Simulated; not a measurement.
We look at the energy of configuration A over configuration B. The value is E(A) − E(B).

Cell A: a stack of composition FeIr8Pd built on Ir (fcc, Fm-3m) (111), with 8 atoms on that crystal's sites, 10 atoms, hexagonal cell of 2.74 Å (6.5 Å²), symmetry P3m1 within 0.02 Å, 19.8 Å thick under 16 Å of vacuum, in-plane vectors held at the crystal's, which may strain the added film; planes from bottom to top: Ir × 8 | Fe | Pd, its two faces unlike (dipole correction applied); spin state with PBE: net moment 3.2 μB a cell, k-point mesh 19×19×1.
```xyz
10
Lattice="2.7375 0.0000 0.0000 1.3688 2.3708 0.0000 0.0000 0.0000 36.1165" Properties=species:S:1:pos:R:3 pbc="T T T"
Ir     0.0000     0.0000     8.0858
Ir     1.3688     0.7903    10.2737
Ir     2.7375     1.5805    12.4950
Ir     0.0000     0.0000    14.7370
Ir     1.3688     0.7903    16.9730
Ir     2.7375     1.5805    19.2071
Ir     0.0000     0.0000    21.4309
Ir     1.3688     0.7903    23.6932
Fe     2.7375     1.5805    25.7975
Pd     1.3688     0.7903    27.8894
```

Cell B: a stack of composition FeIr8Pd built on Ir (fcc, Fm-3m) (111), with 8 atoms on that crystal's sites, 10 atoms, hexagonal cell of 2.74 Å (6.5 Å²), symmetry P3m1 within 0.02 Å, 19.8 Å thick under 16 Å of vacuum, in-plane vectors held at the crystal's, which may strain the added film; planes from bottom to top: Ir × 8 | Fe | Pd, its two faces unlike (dipole correction applied); spin state with PBE: net moment 3.2 μB a cell, k-point mesh 19×19×1.
```xyz
10
Lattice="2.7375 0.0000 0.0000 1.3688 2.3708 0.0000 0.0000 0.0000 36.1165" Properties=species:S:1:pos:R:3 pbc="T T T"
Ir     0.0000     0.0000     8.0854
Ir     1.3688     0.7903    10.2732
Ir     2.7375     1.5805    12.4944
Ir     0.0000     0.0000    14.7364
Ir     1.3688     0.7903    16.9724
Ir     2.7375     1.5805    19.2067
Ir     0.0000     0.0000    21.4309
Ir     1.3688     0.7903    23.6913
Fe     2.7375     1.5805    25.8007
Pd     0.0000     0.0000    27.8914
```

Plane-wave PAW calculations with the program, its PAW set soft_1, cutoff 420 eV, 500 eV for r2SCAN. The structures are at rest with PBE, within the held lattices; other levels are single points on them. Neutral cells; Fermi-Dirac smearing of at most 0.10 eV in the solids, energies taken to zero width. The lattices are those relaxed with PBE or held as stated, so at other levels the solids can be strained, which adds to the spread. A dispersion term (D3(BJ), or D4 for r2SCAN) was computed beside these levels and is taken off wherever the name lacks it. Nuclei at rest; no vibrational terms. No structure search was made; lower ones may exist. The runs are scalar-relativistic, without spin-orbit coupling. No search over spin orders was made beyond those shown. No correction for cell size. The state moves with the level: A has a net moment of 3.6 μB with r2SCAN and 3.2 μB with PBE; B has a net moment of 3.6 μB with r2SCAN and 3.2 μB with PBE. Cell A has symmetry P3m1 within 0.02 Å and got no random move, so less symmetric positions, which may lie lower, weren't tried. Cell B has symmetry P3m1 within 0.02 Å and got no random move, so less symmetric positions, which may lie lower, weren't tried.

### Question
What value does r2SCAN give?

### Answer
-0.02 eV for A less B, too close to call.

### Question
How does the value move with the functional?

### Answer
```csv
Level,value (eV),less r2SCAN
PBE,-0.01,0.01
```

The levels shown span only 0.01 eV, too little to tell them apart.
